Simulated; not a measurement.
Start of a relaxation of MoSe2 on TiS2 (TiS2 octahedral (1T); MoSe2 trigonal-prismatic (1H); facing atoms over hollows or bridges; layers strained to one cell):

```xyz
6
Lattice="3.3720 0.0000 0.0000 -1.6860 2.9202 0.0000 0.0000 0.0000 27.3000" Properties=species:S:1:pos:R:3 pbc="T T T"
S      1.6860     0.9734     9.0000
Ti     0.0000     0.0000    10.4300
S      0.0000     1.9468    11.8600
Se     1.6860     0.9734    14.9600
Mo     0.0000     0.0000    16.6300
Se     1.6860     0.9734    18.3000
```

Computed with PBE+D3(BJ) (plane waves to 420 eV, PAW). Spin–orbit coupling is left out; the runs are not spin-polarised. Its k-point mesh 15×15×1, Fermi–Dirac width 0.05 eV. A dipole correction is on.

Held fixed: the whole cell; free forces relaxed under 0.012 eV/Å.

Question: What does it relax into, and how much energy is released?

Answer: The energy falls by 0.034 eV, and the end has space group P3m1, which the start had and the run cannot lower; the largest move of an atom within the cell is 0.205 Å (Se6).

```xyz
6
Lattice="3.3720 0.0000 0.0000 -1.6860 2.9202 0.0000 0.0000 0.0000 27.3000" Properties=species:S:1:pos:R:3 pbc="T T T"
S      1.6860     0.9734     9.1774
Ti     0.0000     0.0000    10.6076
S      0.0000     1.9468    12.0347
Se     1.6860     0.9734    14.8148
Mo     0.0000     0.0000    16.4501
Se     1.6860     0.9734    18.0954
```
